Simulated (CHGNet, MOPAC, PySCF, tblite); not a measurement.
# Ladder of methods for the lattice parameter a of antifluorite K2S

Reference value: 7.391 Å (measured, temperature not stated, no zero-point or thermal correction; as tabulated in Syrotyuk et al. (2015), arXiv:1510.06546).

```
level (code)                                value (Å)  difference (%)
---------------------------------------  ------------  --------------
GFN1-xTB (tblite)                               7.123           -3.63
IPEA1-xTB (tblite)                              7.651           +3.52
PM6 semi-empirical Hartree-Fock (MOPAC)         7.103           -3.90
CHGNet 0.3.0                                    7.468           +1.04
PBE (PySCF)                              7.462 ± 0.02           +0.96
```

Leaving aside IPEA1-xTB (doubt noted below): The reference's temperature isn't stated, so close values are not ranked against it. Off by more than 1.25 %, or 1.75 % on the side where a correction would as a rule narrow the miss (bounds picked here): PM6 semi-empirical Hartree-Fock (MOPAC) (-3.90 %), GFN1-xTB (-3.63 %).

The reference isn't brought to a static lattice, while the calculations are for one, so the differences are not the levels' errors alone. A static lattice is as a rule a little smaller than the measured one.  A ± on a computed value is a rough bar: the spread of its extrapolation, a floor set from checks against published values, or a statistical error. GFN1-xTB, PM6 semi-empirical Hartree-Fock (MOPAC): the method was fitted mainly to molecules. GFN1-xTB, IPEA1-xTB, PM6 semi-empirical Hartree-Fock (MOPAC): the run uses a supercell at the zone centre in place of a k mesh. IPEA1-xTB: this parameter set was refitted to ionisation energies, not structures. GFN1-xTB, IPEA1-xTB: the run finds no band gap, though K2S is an insulator, so its lattice parameter belongs to a wrong electronic state.

Machine-learned potentials (CHGNet 0.3.0) are trained on DFT data: a solid inside that data is no test of them.

Differences are worked out from the printed values.
